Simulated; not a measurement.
## (Ga,In)P: Ga3In5P8

A 32-atom cell of (Ga,In)P started in the zinc blende structure, site fractions Ga 0.375, In 0.625, short-range order -0.07 in the first shell of the mixed sites (0 is random, a negative value favours unlike neighbours), space group P1 at the end.

The mixing enthalpy is taken against the end members in the zinc blende type, relaxed in the same cell and mesh.

All values below come from PBE (plane waves to 420 eV, PAW). Scalar-relativistic, without spin–orbit coupling; PBE gaps are too small against experiment. Its k-point mesh 3×3×3, Fermi–Dirac width 0.01 eV.

* **volume per atom**: 24.23 Å³
* **In–P bonds**: 2.565 Å on average, from 2.541 to 2.590 (40)
* **Ga–P bonds**: 2.415 Å on average, from 2.381 to 2.446 (24)
* **mixing enthalpy per site of the mixed sublattice**: 36 meV
* **departure of the mean lattice parameter from Vegard's line**: under 0.15 %, inside the noise of the relaxations
* **PBE gap over the mesh and listed points off it**: 0.73 eV

```
CELL_PARAMETERS angstrom
     -5.78438     5.78455     5.78549
      5.78601    -5.78600     5.78857
      5.78886     5.79048    -5.78694
ATOMIC_POSITIONS crystal
  In 0.00869 0.25803 0.75879
  In 0.00496 0.50058 0.49662
  Ga 0.00021 0.74593 0.24398
  In 0.25413 0.00398 0.75010
  In 0.00429 0.00467 0.00874
  Ga 0.24793 0.24958 0.49959
  Ga 0.24741 0.50142 0.24762
  In 0.49530 0.74609 0.75076
  Ga 0.25185 0.74646 0.00621
  In 0.49116 0.99591 0.49616
  In 0.49520 0.24979 0.24556
  In 0.74974 0.50010 0.75834
  Ga 0.50149 0.49937 0.99952
  In 0.74509 0.74461 0.48986
  In 0.75011 0.99602 0.24514
  Ga 0.75470 0.25924 0.00304
  P  0.26771 0.51225 0.01629
  P  0.24816 0.75126 0.76581
  P  0.23206 0.99708 0.48397
  P  0.51328 0.26408 0.00017
  P  0.25108 0.26736 0.26480
  P  0.48588 0.48611 0.75050
  P  0.48455 0.73618 0.48799
  P  0.74854 0.01428 0.99719
  P  0.48982 0.98973 0.23875
  P  0.74872 0.24606 0.75883
  P  0.75119 0.49679 0.50250
  P  0.01349 0.75110 0.01236
  P  0.75144 0.73546 0.23139
  P  0.99889 0.99868 0.75055
  P  0.00974 0.24855 0.50020
  P  0.00317 0.50326 0.23865
```
